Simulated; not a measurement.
**A constructed model of the (111) surface of fcc Al, a layer of Cu in place of the third plane (bottom of the slab: a bare face, its two planes held)**

The numbers are results of PBE (plane waves to 420 eV, PAW), not measurements.

Model: 6-atom slab, 11.8 Å thick at the start with caps and adatoms (thin: gaps and levels are the slab's own), 15x15x1 mesh, Fermi-Dirac 0.1 eV, dipole correction, 2 atoms held, the rest relaxed; start symmetry kept, larger cells not searched; no spin, no spin-orbit, no U. In PBE it is, or lies within 0.01 eV a 1x1 cell of, the lowest of the 2 structures of its composition computed so far; larger cells were not tried.

* **work function of the top face**: 3.95 eV
* **energy released by relaxation** (per 1x1 cell, from a built start with the planes next to Cu set slightly wider apart than in fcc Al; the value depends on that start): 0.44 eV
* **cost**: about 2.6 core-minutes (a rough figure)
